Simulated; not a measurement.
Start of a relaxation of (Ru,Ir) alloy cell IrRu (hexagonal close-packed start), prepared with a machine-learned potential:

```yaml
crystal:
  lattice:
    - [0.00001, -4.75525, -4.35968]
    - [0.00075, 4.75508, -4.35949]
    - [5.48925, 0.00051, 4.35911]
  atoms:
    - { symbol: Ir, position: [0.58155, 0.41736, 0.24841] }
    - { symbol: Ru, position: [0.21430, 0.54678, 0.99933] }
    - { symbol: Ru, position: [0.70100, 0.03352, 0.99680] }
    - { symbol: Ru, position: [0.32837, 0.16581, 0.75086] }
    - { symbol: Ir, position: [0.46346, 0.79313, 0.50352] }
    - { symbol: Ru, position: [0.95683, 0.28786, 0.50110] }
    - { symbol: Ir, position: [0.08281, 0.91641, 0.24828] }
    - { symbol: Ir, position: [0.83480, 0.67158, 0.75302] }
    - { symbol: Ir, position: [0.54219, 0.20859, 0.50172] }
    - { symbol: Ir, position: [0.16154, 0.33187, 0.24648] }
    - { symbol: Ru, position: [0.66817, 0.83714, 0.24890] }
    - { symbol: Ru, position: [0.29663, 0.95919, 0.99914] }
    - { symbol: Ru, position: [0.41070, 0.57821, 0.75067] }
    - { symbol: Ru, position: [0.92400, 0.09148, 0.75320] }
    - { symbol: Ir, position: [0.04344, 0.70764, 0.50159] }
    - { symbol: Ir, position: [0.79020, 0.45342, 0.99698] }
```

Computed with PBE (plane waves to 420 eV, PAW). Spin–orbit coupling is left out; the runs are not spin-polarised. Its k-point mesh 6×6×6, Fermi–Dirac width 0.05 eV.

Held fixed: nothing of the cell; free forces relaxed under 0.03 eV/Å.

Question: What does it relax into, and how much energy is released?

Answer: The energy falls by 0.082 eV, and the end has space group P-1.

```yaml
crystal:
  lattice:
    - [-0.00127, -4.74446, -4.34562]
    - [0.00020, 4.74670, -4.34807]
    - [5.48264, -0.00027, 4.34752]
  atoms:
    - { symbol: Ir, position: [0.58226, 0.41443, 0.24676] }
    - { symbol: Ru, position: [0.20889, 0.54087, 0.99695] }
    - { symbol: Ru, position: [0.70668, 0.04065, 0.00049] }
    - { symbol: Ru, position: [0.33206, 0.16749, 0.75106] }
    - { symbol: Ir, position: [0.45926, 0.79324, 0.50122] }
    - { symbol: Ru, position: [0.95973, 0.29042, 0.50135] }
    - { symbol: Ir, position: [0.08229, 0.91805, 0.25077] }
    - { symbol: Ir, position: [0.83478, 0.66820, 0.75118] }
    - { symbol: Ir, position: [0.54271, 0.20695, 0.49923] }
    - { symbol: Ir, position: [0.16574, 0.33176, 0.24878] }
    - { symbol: Ru, position: [0.66527, 0.83458, 0.24865] }
    - { symbol: Ru, position: [0.29294, 0.95751, 0.99894] }
    - { symbol: Ru, position: [0.41611, 0.58413, 0.75305] }
    - { symbol: Ru, position: [0.91832, 0.08435, 0.74951] }
    - { symbol: Ir, position: [0.04274, 0.71057, 0.50324] }
    - { symbol: Ir, position: [0.79022, 0.45680, 0.99882] }
```
